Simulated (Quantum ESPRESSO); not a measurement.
Several settings converged on Ni3Al (P4mm, 4 atoms in the cell)

```yaml
crystal:
  lattice:
    - [3.58785, 0.00000, 0.00000]
    - [0.00000, 3.58785, 0.00000]
    - [0.00000, 0.00000, 3.58785]
  atoms:
    - { symbol: Al, position: [0.00000, 0.00000, 0.01394] }
    - { symbol: Ni, position: [0.00000, 0.50000, 0.50000], spin: 0.5 }
    - { symbol: Ni, position: [0.50000, 0.00000, 0.50000], spin: 0.5 }
    - { symbol: Ni, position: [0.50000, 0.50000, 0.00000], spin: 0.5 }
```
(The spins are starting values, not results.)

Base method: PBE, PSlibrary PAW (PBE) pseudopotentials (plane waves; Quantum ESPRESSO).

Base settings: ecutwfc = 50 Ry; ecutrho = 300 Ry; occupations = smearing; smearing = gaussian; degauss = 0.0073499 Ry; nspin = 2; potentials = {Al: Al.pbe-n-kjpaw_psl.1.0.0.UPF, Ni: Ni.pbe-n-kjpaw_psl.1.0.0.UPF}; K_POINTS = automatic 3 3 3 0 0 0; conv_thr = 1e-10 Ry; mixing_beta = 0.3.

The count of work is k-points × plane waves × bands × iterations; it is no time. Core times come from one kind of shared machine, to one figure; runs under 30 s give none.

**The cutoff for other potential files**

Level: DFT, PBE, plane waves, PSlibrary ultrasoft (PBE, semicore) pseudopotentials.

In this ladder: pseudopotentials = {Al: Al.pbe-n-rrkjus_psl.1.0.0.UPF, Ni: Ni.pbe-spn-rrkjus_psl.1.0.0.UPF}. Moved along: ecutrho.

The second cell is the first with its lattice scaled by 0.98.

The mesh stays at the base's, so the ladder's end is converged at best in this setting alone.

Only quantities that move along the ladder and can be compared are tabulated.

| ecutwfc | free energy less the last step's (meV/atom) | energy of the compressed cell less the first (meV/atom) | pressure (GPa) | count of work / last | core time / last (rough) |
|---|---|---|---|---|---|
| 47 Ry | 1088.69 | 7.47 | -111.76 | 0.34 | 0.3 |
| 59 Ry | 170.02 | 17.76 | -4.60 | 0.19 | 0.2 |
| 72 Ry | 120.68 | 18.77 | -5.43 | 0.25 | 0.2 |
| 85 Ry | 45.13 | 17.33 | -4.74 | 0.37 | 0.3 |
| 102 Ry | 14.04 | 17.60 | -1.84 | 0.45 | 0.4 |
| 128 Ry | 6.62 | 17.68 | -1.91 | 0.70 | 0.6 |
| 170 Ry | 0.00 | 17.61 | -1.55 | 1.0 | 1 |

Coarsest ecutwfc that holds the pressure within 1 GPa of the last step, with all finer ones: 102 Ry, at about 0.4 of the last step's time; the step before is off by 3.2 GPa.

Coarsest ecutwfc that holds the energy of the compressed cell less the first within 2 meV/atom of the last step, with all finer ones: 59 Ry, at 0.19 of the last step's count of work and about 0.2 of the last step's time; the step before is off by 10 meV/atom.

Coarsest ecutwfc that holds the free energy within 5 meV/atom: not settled: the last two steps still differ by 6.6 meV/atom, over half the tolerance, so the ladder does not show it.

At the lowest cutoff the pressure lies 110 GPa under the last step's, the usual sign of Pulay stress in an incomplete plane-wave basis.

**The density cutoff**

The mesh stays at the base's, so the ladder's end is converged at best in this setting alone.

Only quantities that move along the ladder and can be compared are tabulated.

```csv
ecutrho,free energy less the last step's (meV/atom),pressure (GPa),core time / last (rough)
100 Ry,-6.27,-2.21,–
150 Ry,-0.12,-2.65,0.4
200 Ry,-0.20,-2.64,0.4
250 Ry,0.02,-2.66,0.5
300 Ry,-0.10,-2.65,0.5
400 Ry,-0.07,-2.65,0.6
500 Ry,-0.02,-2.66,0.7
600 Ry,0.00,-2.66,0.8
800 Ry,0.00,-2.66,1
```

Coarsest ecutrho that holds the pressure within 0.2 GPa of the last step, with all finer ones: 150 Ry, at about 0.4 of the last step's time; the step before is off by 0.45 GPa.

Coarsest ecutrho that holds the free energy within 5 meV/atom of the last step, with all finer ones: 150 Ry, at about 0.4 of the last step's time; the step before is off by 6.3 meV/atom.

On the base run: the starting cell has typed, rounded lattice constants, without a prior relaxation at this level. Its lattice was rescaled by up to half a per cent. One atom was moved a little off its site on purpose. The magnetic order is the one reached from the typed start; others were not searched systematically. Without a gap this mesh is coarse (it stands for a supercell whose shortest vector is 11 Å).

Left out of this page: 1 run of the series failed or unconverged.
